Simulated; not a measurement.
Reference: CdTe (P6_3mc), PBEsol, rigid bands (plane waves, PAW, scalar-relativistic); axes and stresses refer to this cell.

```
CdTe
1.0
    4.58268     0.00000     0.00000
   -2.29134     3.96872     0.00000
    0.00000     0.00000     7.51635
Cd Te
2 2
Direct
  0.33333   0.66667   0.00030
  0.66667   0.33333   0.50030
  0.33333   0.66667   0.37470
  0.66667   0.33333   0.87470
```

The Seebeck coefficient, n-type 1e19 cm⁻³ is -49 μV/K. The hole mass along x is 0.76 mₑ and the hole conductivity mass comes out as 0.85 mₑ.

Q: Change: spin-orbit coupling switched on. What happens to Seebeck coefficient, n-type 1e19 cm⁻³, hole mass along x, hole conductivity mass?

A: Seebeck coefficient, n-type 1e19 cm⁻³ shrinks in size to -45 μV/K; hole mass along x decreases to 0.54 mₑ; hole conductivity mass shrinks to 0.62 mₑ.

Masses are for dilute carriers at 300 K, harmonic means over directions unless an axis is named. Seebeck coefficients are for the stated density at 300 K, with one relaxation time for all states and whether or not that doping can be reached. Spin-orbit coupling is left out unless a row names it; without it the gap and masses of crystals with these elements can be far off. 

CdTe (P6_3mc) is not the form stable at room temperature and pressure; it is a metastable, high-pressure, high- or low-temperature or hypothetical form.
